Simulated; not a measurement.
Consider a (110) superlattice of 7 layers of InP and 7 of MgS (both in the zinc blende type), in-plane lattice that of InP; the cell holds In7P7Mg7S7 (MgS held in this type, which need not be the stable form). Offsets are the edge of MgS less that of InP.

Values marked by level come from PBE (plane waves to 420 eV, PAW); HSE06 (plane waves to 420 eV, PAW). Geometries and values that name no level are of the first. No spin–orbit coupling; PBE gaps are too small against experiment. Its k-point mesh 6×4×1, Fermi–Dirac width 0.01 eV. HSE06 ran on meshes of its own (4×3×1, 5×4×5); its edges and gaps are taken over the mesh and over extra points off it, mostly where PBE has its edges.

Q: Predict its period, gap and band alignment.

A: 
- period = 28.43 Å
- in-plane lattice vector = 4.215 Å
- strain of bulk MgS held on this lattice, in plane and along the normal = +4.60 and +4.52 %, then -3.27 %
- PBE gap of the superlattice over the mesh and listed points off it = 0.82 eV
- HSE06 gap of the superlattice over the mesh and listed points off it = 1.55 eV
- valence offset, MgS less InP (PBE) = -1.42 eV
- valence offset, MgS less InP (HSE06 edges on the PBE line-up) = -1.73 eV
